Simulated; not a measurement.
PbBrF, point defects

Consider a 12-atom supercell of PbBrF (space group P4/nmm, No. 129; a = 4.1458 Å, c = 7.5575 Å) at its relaxed geometry.

One neutral defect a cell, atoms relaxed at fixed cell.

Computed with plane-wave PAW DFT at the PBEsol level (unnamed code 420 eV), without spin-orbit coupling.

```json
[
 {"change": "perfect supercell", "largest displacement of a host atom from its site in the perfect cell": "–", "pressure": "0.0 GPa"},
 {"change": "F vacancy", "largest displacement of a host atom from its site in the perfect cell": "0.03 Å", "pressure": "-0.4 GPa"},
 {"change": "Ge on a Pb site, symmetric start", "largest displacement of a host atom from its site in the perfect cell": "0.21 Å", "pressure": "-1.3 GPa"},
 {"change": "F on a Br site (antisite), symmetric start", "largest displacement of a host atom from its site in the perfect cell": "0.42 Å", "pressure": "-0.7 GPa"},
 {"change": "I on a Br site", "largest displacement of a host atom from its site in the perfect cell": "0.06 Å", "pressure": "1.9 GPa"},
 {"change": "Pb interstitial (started 2.18 Å from the nearest host atom)", "largest displacement of a host atom from its site in the perfect cell": "0.73 Å", "pressure": "11.3 GPa"}
]
```

Other magnetic orders, which the real material may have, were not ruled out. In so small a cell the defect repeats every few ångströms: this is an ordered compound, not a dilute defect. A case with no gap was solved on a k-mesh chosen for an insulator, which is coarse for it. Defects with a symmetric start kept the site's symmetry and may sit on a saddle; the others started slightly shaken. Seeded moments were not kept for Ge on a Pb site, F on a Br site (antisite), I on a Br site and Pb interstitial (started 2.18 Å from the nearest host atom).
